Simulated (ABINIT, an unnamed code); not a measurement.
An unnamed-code input for a self-consistent single point of Ni3Fe (Pm-3m, 4 atoms in the cell) (DFT, PBE, plane waves, PAW files):

Unnamed-code input:
```yaml
# Ni3Fe
crystal:
  lattice:
    - [3.603250, 0.000000, 0.000000]
    - [0.000000, 3.603250, 0.000000]
    - [0.000000, 0.000000, 3.603250]
  atoms:
    - { symbol: Fe, position: [0.000000, 0.000000, 0.000000], spin: 3.0 }
    - { symbol: Ni, position: [0.000000, 0.500000, 0.500000], spin: 0.5 }
    - { symbol: Ni, position: [0.500000, 0.000000, 0.500000], spin: 0.5 }
    - { symbol: Ni, position: [0.500000, 0.500000, 0.000000], spin: 0.5 }
kpoints:
  mp_grid:
    grid: [7, 7, 7]
hamiltonian:
  xc: pbe
  pseudopotentials:
    paw: { folder: ./paw }
    kind: paw
magnetization:
  spin_polarized: true
scf:
  occupations:
    method: fermi_dirac
    width: 0.0073 Ry
output:
  forces: true
  eigenvalues: true
  stress: true
```

Q: Translate this input to ABINIT.

A: One input that does it (others would too):

```
# Ni3Fe, PseudoDojo nc-sr-05 PBE standard
pp_dirpath "./"
pseudos "Fe.upf, Ni.upf"
acell 3.6032500000 3.6032500000 3.6032500000 Angstrom
rprim
         1.0000000000    0.0000000000    0.0000000000
         0.0000000000    1.0000000000    0.0000000000
         0.0000000000    0.0000000000    1.0000000000
natom 4
ntypat 2
znucl 26 28
typat 1 2 2 2
xred
         0.0000000000    0.0000000000    0.0000000000
         0.0000000000    0.5000000000    0.5000000000
         0.5000000000    0.0000000000    0.5000000000
         0.5000000000    0.5000000000    0.0000000000
ecut 49
nsppol 2
spinat
      0 0 3
      0 0 0.5
      0 0 0.5
      0 0 0.5
occopt 3
tsmear 0.00367493
nband 48
kptopt 1
ngkpt 7 7 7
nshiftk 1
shiftk 0 0 0
nstep 100
toldfe 1.0e-09
prtwf 0
prtden 0
enunit 1
```

Basis, cutoffs, solver keys and any potentials are the target program's own. This input uses DFT, PBE, plane waves, norm-conserving pseudopotentials (PseudoDojo nc-sr-05 PBE standard). The width in Ry is rounded to four decimals. Both were run: pressure -8.35 GPa in the unnamed code and -7.97 in ABINIT; size of the net moment 1.23 μB/atom in the unnamed code and 1.25 in ABINIT. The unnamed code's pressure is the one without its finite-basis correction.

On ABINIT: the starting cell has typed, rounded lattice constants, without a prior relaxation at this level. Its lattice was rescaled by a random factor within 2.5 % of one. The magnetic order is the one reached from the typed start; others were not searched systematically. With a pressure of about -8 GPa the cell is away from its equilibrium volume at this level.

On the unnamed code: the starting cell has typed, rounded lattice constants, without a prior relaxation at this level. Its lattice was rescaled by a random factor within 2.5 % of one. The magnetic order is the one reached from the typed start; others were not searched systematically. With a pressure of about -8 GPa the cell is away from its equilibrium volume at this level.
